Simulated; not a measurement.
**LiH, response to strain**

Consider LiH in the rock salt structure (space group Fm-3m, No. 225; a = 4.007 Å). Axes: x, y, z lie along the cube axes.

Strains are applied to the cell and any free atomic positions relax; under biaxial strain the out-of-plane vector relaxes too; under stress the whole cell relaxes.

Levels (PAW, earlier PAW set): PBE (420 eV, no SOC); r2SCAN (500 eV, spin-orbit coupling left out).

The base cell above is that of PBE; each level relaxes its own structures.

```tsv
case	band gap, PBE	band gap, r2SCAN
biaxial strain +1.80 %, plane normal [001], relaxed out of plane	2.79 eV	3.42 eV
biaxial strain +1.90 %, plane normal [001], relaxed out of plane	2.77 eV	3.41 eV
isotropic strain +1.76 %	3.02 eV	3.66 eV
isotropic strain +3.85 %	3.06 eV	3.69 eV
uniaxial strain ε_yy = −2.18 %	2.75 eV	3.40 eV
uniaxial strain ε_yy = −0.84 %	2.90 eV	3.54 eV
strain tensor (xx, yy, zz, yz, xz, xy) = (+2.77, −1.25, −0.80, −1.21, +0.46, −1.02) %	2.55 eV	3.18 eV
uniaxial stress, 5 GPa compression along x	2.39 eV	3.03 eV
strain tensor (xx, yy, zz, yz, xz, xy) = (+0.40, +0.56, −0.01, +0.59, +0.70, +1.82) %	2.94 eV	3.58 eV
strain tensor (xx, yy, zz, yz, xz, xy) = (+1.62, −0.14, +0.94, −1.84, −0.19, −0.78) %	2.81 eV	3.45 eV
strain tensor (xx, yy, zz, yz, xz, xy) = (−1.61, −1.77, +1.41, +0.62, +0.06, −0.91) %	2.60 eV	3.24 eV
```

PBE lies below r2SCAN in every row, by 0.63 eV to 0.65 eV. They put the cases in the same order.

Stability under load was not tested beyond the relaxation.
